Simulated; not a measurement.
# VN: response to strain

The reference is VN in the rock salt structure (space group Fm-3m, No. 225; a = 4.118 Å; relaxed with 0.1 eV smearing). Axes: x, y, z lie along the cube axes.

Strains are applied to the cell and any free atomic positions relax; under biaxial strain the out-of-plane vector relaxes too; under stress the whole cell relaxes.

Computed with PBE (PAW; 420 eV plane waves; spin-orbit coupling left out).

Notes on the quantities. energy relative to the base: free energy F; pressure: mean of the normal stresses, compression positive.

```json
[
 {"change": "base", "volume per atom": "8.73 Å³", "energy relative to the base": "0 meV/atom", "pressure": "0.0 GPa", "space group": "Fm-3m (No. 225)"},
 {"change": "biaxial strain −4.84 %, plane normal [001], relaxed out of plane", "volume per atom": "8.15 Å³", "energy relative to the base": "+106 meV/atom", "pressure": "30.0 GPa", "space group": "I4/mmm (No. 139)"},
 {"change": "biaxial strain −1.44 %, plane normal [001], relaxed out of plane", "volume per atom": "[?]", "energy relative to the base": "[?]", "pressure": "[?]", "space group": "I4/mmm (No. 139)"},
 {"change": "biaxial strain +2.27 %, plane normal [111], relaxed out of plane", "volume per atom": "8.94 Å³", "energy relative to the base": "+13 meV/atom", "pressure": "-7.1 GPa", "space group": "R-3m (No. 166)"},
 {"change": "isotropic strain +2.08 %", "volume per atom": "9.29 Å³", "energy relative to the base": "+31 meV/atom", "pressure": "-16.9 GPa", "space group": "Fm-3m (No. 225)"},
 {"change": "uniaxial strain ε_xx = +3.99 %", "volume per atom": "9.08 Å³", "energy relative to the base": "+22 meV/atom", "pressure": "-10.3 GPa", "space group": "I4/mmm (No. 139)"},
 {"change": "uniaxial strain ε_yy = −0.85 %", "volume per atom": "8.66 Å³", "energy relative to the base": "+1.2 meV/atom", "pressure": "2.8 GPa", "space group": "I4/mmm (No. 139)"},
 {"change": "uniaxial strain ε_yy = +2.91 %", "volume per atom": "8.98 Å³", "energy relative to the base": "+12 meV/atom", "pressure": "-7.9 GPa", "space group": "I4/mmm (No. 139)"},
 {"change": "uniaxial stress, 1 GPa compression along x", "volume per atom": "8.72 Å³", "energy relative to the base": "0.0 meV/atom", "pressure": "–", "space group": "I4/mmm (No. 139)"},
 {"change": "tensor shear ε_xy = +0.93 %", "volume per atom": "8.73 Å³", "energy relative to the base": "+1.2 meV/atom", "pressure": "0.0 GPa", "space group": "Immm (No. 71)"}
]
```

Task: What belongs in the blanks?

Result: 
- biaxial strain −1.44 %, plane normal [001], relaxed out of plane, volume per atom: 8.55 Å³
- biaxial strain −1.44 %, plane normal [001], relaxed out of plane, energy relative to the base: +8.2 meV/atom
- biaxial strain −1.44 %, plane normal [001], relaxed out of plane, pressure: 7.2 GPa

Beyond what the load breaks, stability against distortions was not tested. Seeded moments were not kept for the base. The final runs are not spin-polarised.
